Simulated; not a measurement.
Consider the following.

End structure of monolayer 1H MoTe2 under -2 % biaxial strain:

```yaml
crystal:
  lattice:
    - [3.48402, 0.00000, 0.00000]
    - [-1.74201, 3.01725, 0.00000]
    - [0.00000, 0.00000, 23.00000]
  atoms:
    - { symbol: Mo, position: [0.33333, 0.66667, 0.50000] }
    - { symbol: Te, position: [0.66667, 0.33333, 0.57978] }
    - { symbol: Te, position: [0.66667, 0.33333, 0.42022] }
```

Model: 3-atom slab, 12x12x1 mesh, Fermi-Dirac 0.025 eV, dipole correction, all atoms relaxed; held to the start's symmetry, so lower structures may exist; no spin, no spin-orbit, no U.

Q: Give the highest filled level below the top vacuum level at the level PBE.

A: 4.78 eV

Q: Give the gap of the slab on its k-mesh at the level PBE.

A: 1.22 eV
